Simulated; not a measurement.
The structure below was relaxed with Kohn–Sham DFT with the PBEsol-D3(BJ) functional, run with PAW and 420 eV plane waves, no spin-orbit coupling, at pressure 10 GPa.

```yaml
crystal:
  lattice:
    - [3.50878, 0.00000, 0.00000]
    - [-1.75439, 3.03869, 0.00000]
    - [0.00000, 0.00000, 4.12674]
  atoms:
    - { symbol: Pt, position: [0.00000, 0.00000, 0.00000] }
    - { symbol: S, position: [0.33333, 0.66667, 0.28649] }
    - { symbol: S, position: [0.66667, 0.33333, 0.71351] }
```

**Question.** Find the space group and the Wyckoff positions.

**Answer.** Space group P-3m1 (No. 164); a = 3.509 Å, b = 3.509 Å, c = 4.127 Å, α = 90.00°, β = 90.00°, γ = 120.00°

```
atom  site  symmetry       x       y       z
----  ----  --------  ------  ------  ------
Pt      1a      -3m.  0.0000  0.0000  0.0000
S       2d       3m.  0.3333  0.6667  0.2865
```

**Question.** Describe the coordination.

**Answer.** The crystal has 3 atoms in its conventional cell. Lattice parameters: a = b = 3.5088 Å, c = 4.1267 Å, α = β = 90.00°, γ = 120.00°. Pt is surrounded by 6 S at 2.346 Å (octahedral). S is coordinated by 3 Pt at 2.346 Å (trigonal pyramidal). (Neighbours: up to the widest gap in distance over summed covalent radii, below 1.35, at either atom; cation-cation and far metal-metal contacts left out.)

Load acts through the strain it causes; cell and atoms are relaxed under it. Whether these cells are dynamically stable was not tested. No other phases were tried under pressure. The final runs are not spin-polarised. The cell was made from PtS2 in the CdI2 type structure (space group P-3m1, No. 164; layered) by this change: pressure 10 GPa.
